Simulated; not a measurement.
PtSe2: response to strain

Base system: PtSe2 in the CdI2 type structure (space group P-3m1, No. 164; a = 3.7385 Å, c = 4.6350 Å; layered; relaxed with 0.1 eV smearing). Axes: x lies along a and z along c of the hexagonal cell.

Strains are applied to the cell and any free atomic positions relax.

Calculations: PBEsol-D3(BJ), spin-orbit coupling left out.

Notes on the quantities. energy relative to the base: free energy F.

```tsv
uniaxial strain ε_xx (%)	energy relative to the base (meV/atom)
0	0.0
0.5	0.3
1	?
1.5	2.8
2	4.9
```

Q: Fit ΔE = Aε² + Bε³ (ε in %) to the rows shown and predict the withheld row.

A: Least squares on the printed values gives A = 1.29 and B = -0.032 meV/atom (largest residual 0.0 meV/atom); this predicts 1.3 meV/atom, and the run gives 1.3 meV/atom, in agreement.

Whether these cells are dynamically stable was not tested. The final runs are not spin-polarised.
